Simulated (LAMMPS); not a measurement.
Segregation of Ni to boundaries in Cu (fcc) at 0 K.

Method: classical force field (static), pair style eam/alloy, file CuNi.eam.alloy, run in LAMMPS.

```
boundary                         strongest binding  binding sites  boundary energy
-------------------------------  -----------------  -------------  ---------------
Σ11 symmetric tilt [1-10] (332)           -0.01 eV            0 %       0.719 J/m²
Σ17 symmetric tilt [001] (410)             0.00 eV            0 %       0.902 J/m²
Σ17 symmetric tilt [1-10] (223)           -0.01 eV            0 %       0.642 J/m²
Σ21 symmetric tilt [111] (4-51)            0.00 eV            0 %       0.776 J/m²
Σ27 symmetric tilt [1-10] (552)            0.01 eV            0 %       0.850 J/m²
Σ3 symmetric tilt [1-10] (112)            -0.01 eV            0 %       0.608 J/m²
Σ37 symmetric tilt [001] (610)             0.00 eV            0 %       0.828 J/m²
Σ39 symmetric tilt [111] (5-72)            0.00 eV            0 %       0.882 J/m²
Σ5 symmetric tilt [11-2] (5-12)            0.00 eV            0 %       0.744 J/m²
Σ51 symmetric tilt [1-10] (772)            0.00 eV            0 %       0.852 J/m²
Σ65 symmetric tilt [001] (810)             0.00 eV            0 %       0.748 J/m²
Σ7 symmetric tilt [11-2] (4-21)            0.01 eV            0 %       0.556 J/m²
Σ89 symmetric tilt [001] (850)            -0.02 eV            0 %       0.823 J/m²
```
